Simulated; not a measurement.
Amorphous zirconia (Zr24O48), 72 atoms at 5.06 g/cm³, one PBE-relaxed geometry, zone centre. Methods: PBE, scalar-relativistic without spin-orbit coupling; r2SCAN, scalar-relativistic without spin-orbit coupling. Plane waves to 420 eV (r2SCAN 500 eV). At PBE the levels at the filled edge of the gap are localised (band-tail or defect states). All rungs ran without spin polarisation.

The cell was made by melting and quenching with the CHGNet potential and then relaxed with DFT. O atoms were pushed apart under 1.9 Å during the dynamics, to hinder bonds among them. The hot cell started wider than the set density and was brought back towards it in steps. It is the lowest in DFT energy of 2 quenches. It is a model cell: composition and starting density were chosen by hand, and all elements were melted together. No dispersion term was used. A short ab initio anneal came between quench and relaxation. Its density started from a set value of 4.92 and ended at 5.06 g/cm³. Cooling (nominally 240 K/ps over its main leg) ran many orders faster than in experiment, which tends to leave more defects and strain. One small periodic cell is one sample of the glass; other quenches scatter about these values. Volume and shape were free in the relaxation.

The relaxation ran on the zone centre alone. At PBE the level gap is 3.60 eV on a 2×2×2 Γ-centred mesh, and the spacing at the zone centre alone 3.71 eV.

Question: What zone-centre spacing does r2SCAN give, roughly?

Answer: 4.16 eV (+0.45 eV against PBE).

The highest filled and the lowest empty state spread over these numbers of atoms (participation numbers): PBE: 9.1 and 23.8; r2SCAN: 8.4 and 23.2.
